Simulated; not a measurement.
**A computed series for Sc: alloy series**

Consider Sc in the hcp (Mg type) structure (space group P6_3/mmc, No. 194).

```yaml
crystal:
  lattice:
    - [3.27714, 0.00000, 0.00000]
    - [-1.63857, 2.83808, 0.00000]
    - [0.00000, 0.00000, 5.08539]
  atoms:
    - { symbol: Sc, position: [0.33333, 0.66667, 0.75000] }
    - { symbol: Sc, position: [0.66667, 0.33333, 0.25000] }
```

The other end (x = 1) is Ca in the hcp (Mg type) structure (space group P6_3/mmc, No. 194; a model cell): 40.77 Å³/atom, gap zero; this end may not be an ambient phase.

Ca replaces a fraction x of Sc; each row is one arrangement (x, atoms in the cell, starting space group or random), fully relaxed.

Levels (PAW): PBEsol (420 eV, no SOC); r2SCAN (500 eV, spin-orbit coupling left out).

Pressures by level, all at the geometries relaxed with PBEsol:

```csv
case,PBEsol,r2SCAN
base,0.0 GPa,3.1 GPa
"x(Ca) = 0.75, 8 atoms, C2",0.0 GPa,1.6 GPa
"x(Ca) = 0.75, 4 atoms, Pmm2",0.0 GPa,1.6 GPa
```

Single points use the geometry relaxed with PBEsol. Their cutoffs differ, which shifts pressures a little. These are small ordered cells, not random alloys; other orderings at the same x differ. Whether these cells are dynamically stable was not tested. All final runs are without spin polarisation. An odd electron count without spin: Ca3Sc. Ca3Sc has a high density of states at the Fermi level and may be magnetic at this level. This is not the structure that Ca has at room temperature and ambient pressure.
